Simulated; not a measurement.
The parent structure is TiB₂ (space group P6/mmm, No. 191; a = 3.032 Å, c = 3.224 Å; relaxed with 0.1 eV smearing).

Structures relaxed with DFT with PBE, PAW potentials and a 420 eV plane-wave cutoff, no spin-orbit coupling.

Base:

Simulated powder pattern, Cu Kα1, λ = 1.54056 Å (kinematic, ideal powder, no thermal factors, no anomalous dispersion; the 10 strongest lines at most, above 2 %, up to 2θ = 90°):

```
2θ (°)  I/Imax (%)    hkl
------  ----------  -----
27.65           20  (001)
34.11           57  (100)
44.46          100  (101)
57.09          9.2  (002)
61.07           22  (110)
68.21           13  (102)
68.31          8.7  (111)
71.84          5.4  (200)
78.61           15  (201)
88.45           15  (112)
```

One thing is altered: an isotropic linear strain of −0.50 %, atoms relaxed at fixed cell.

How do the reflections move or split?


Simulated powder pattern, Cu Kα1, λ = 1.54056 Å (kinematic, ideal powder, no thermal factors, no anomalous dispersion; the 10 strongest lines at most, above 2 %, up to 2θ = 90°):

| 2θ (°) | I/Imax (%) | hkl |
|---|---|---|
| 27.79 | 20 | (001) |
| 34.29 | 57 | (100) |
| 44.69 | 100 | (101) |
| 57.41 | 9.2 | (002) |
| 61.41 | 22 | (110) |
| 68.60 | 13 | (102) |
| 68.70 | 8.7 | (111) |
| 72.25 | 5.4 | (200) |
| 79.08 | 15 | (201) |
| 89.01 | 15 | (112) |

The indices refer to the base's conventional cell; one index is shown for lines that coincide.

No phonon test of stability was made. All final runs are without spin polarisation.
